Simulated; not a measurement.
Input and output of a self-consistent single point for NbRu3 (P6_3/mmc, 8 atoms in the cell) (unnamed code).

Method of the run: LDA (PW92), PAW files made with PBE (plane waves; the unnamed code).

```
NbRu3
1.0
    5.56044     0.00000     0.00000
   -2.78022     4.81548     0.00000
    0.00000     0.00000     4.38106
Nb Ru
2 6
Direct
  0.33333   0.66667   0.75000
  0.66667   0.33333   0.25000
  0.16473   0.32945   0.25000
  0.83527   0.67055   0.75000
  0.83527   0.16473   0.75000
  0.16473   0.83527   0.25000
  0.67055   0.83527   0.25000
  0.32945   0.16473   0.75000
```

Reference input (self-consistent single point, DFT, PBEsol, plane waves, PAW files made with PBE): kpoints.mp_grid.grid = 4 4 5; hamiltonian.xc = pbesol; hamiltonian.pseudopotentials = {kind: paw} (the program's default PAW files); scf.occupations.method = fermi_dirac; scf.occupations.width = 0.0073 Ry. This run's input differs from it in these lines:

Unnamed-code input:
```diff
@@ -18,3 +18,3 @@
 hamiltonian:
-  xc: pbesol
+  xc: lda
   pseudopotentials: { paw: { folder: ./paw }, kind: paw }
```

Output, abridged:

```
SCF iter   1: F=—  HF=-43445.995733 eV  |F-HF|=—  |Δ(HF+E_count)|=         —  Δρ=1.78e-1  dr2=5.84e1  ethr=3.10e-3  ⟨swp⟩=5.1  Hψ=2802  notcnv=0
all-band conjugate gradients solve this SCF's bands
preconditioner: auto → Kerker (q_TF=auto, 2.746 Å⁻¹)
SCF iter   2: F=—  HF=-43437.887904 eV  |F-HF|=—  |Δ(HF+E_count)|=    8.11e0  Δρ=7.71e-2  dr2=1.14e1  ethr=3.10e-3  ⟨swp⟩=2.2  Hψ=1804  notcnv=0  defer=2
   [... lines left out ...]
SCF iter   5: F=—  HF=-43436.116019 eV  |F-HF|=—  |Δ(HF+E_count)|=   7.05e-3  Δρ=5.83e-4  dr2=8.76e-4  ethr=4.10e-5  ⟨swp⟩=2.0  Hψ=1084  notcnv=0  defer=6
SCF iter   6: F=—  HF=-43436.115837 eV  |F-HF|=—  |Δ(HF+E_count)|=   1.82e-4  Δρ=1.33e-4  dr2=2.82e-5  ethr=7.18e-7  ⟨swp⟩=2.0  Hψ=1227  notcnv=0  defer=6
SCF iter   7: F=—  HF=-43436.115831 eV  |F-HF|=—  |Δ(HF+E_count)|=   5.81e-6  Δρ=2.51e-5  dr2=6.50e-7  ethr=2.31e-8  ⟨swp⟩=2.0  Hψ=1239  notcnv=0  defer=6
SCF iter   8: F=-43436.115831 eV  HF=-43436.115831 eV  |F-HF|=3.79e-9  |Δ(HF+E_count)|=   1.10e-7  Δρ=4.58e-6  dr2=1.71e-8  ethr=8.20e-11  ⟨swp⟩=6.2  Hψ=3299  notcnv=0
SCF 1 converged in 8 iterations: F = -43436.115831 eV  dr2 = 1.71e-8
Free energy (F): -43436.115831 eV
Internal energy: -43435.758899 eV  (E = F + TS)
E sigma→0 (E₀):  -43435.937365 eV
Entropy (-TS):   -0.356932 eV (-44.617 meV/atom)
Fermi energy:    21.177842 eV
--- Forces (eV/Å), atoms counted from 1 ---
  atom   1  Nb    -0.00000000     0.00000000     0.00000000
  atom   2  Nb     0.00000000    -0.00000000     0.00000000
  atom   3  Ru    -0.00000000     0.14037019     0.00000000
  atom   4  Ru     0.00000000    -0.14037019     0.00000000
  atom   5  Ru    -0.12156415     0.07018510     0.00000000
  atom   6  Ru     0.12156415    -0.07018510     0.00000000
  atom   7  Ru    -0.12156415    -0.07018510     0.00000000
  atom   8  Ru     0.12156415     0.07018510     0.00000000
--- Stress (GPa, compression-positive) ---
      -11.589168       0.000000       0.000000
        0.000000     -11.589168       0.000000
        0.000000       0.000000     -12.929941
  P = ⅓ Tr σ = -12.0361 GPa (-120.361 kbar)
  The stress holds the Pulay correction. Without it, at fixed plane waves, as pw.x and ABINIT print it: P = -12.2320 GPa
```

The run converged in 8 iterations. Against the reference run the pressure goes from -6.75 to -12.04 GPa and the largest force goes from 0.162 to 0.140 eV/Å.

The starting cell comes from a database of computed structures (which also holds hypothetical and non-ambient phases and stackings), without a prior relaxation at this level. Spin polarisation is off. With a pressure of about -12 GPa the cell is away from its equilibrium volume at this level. The unnamed code's pressure includes its estimate of the finite-basis (Pulay) stress.
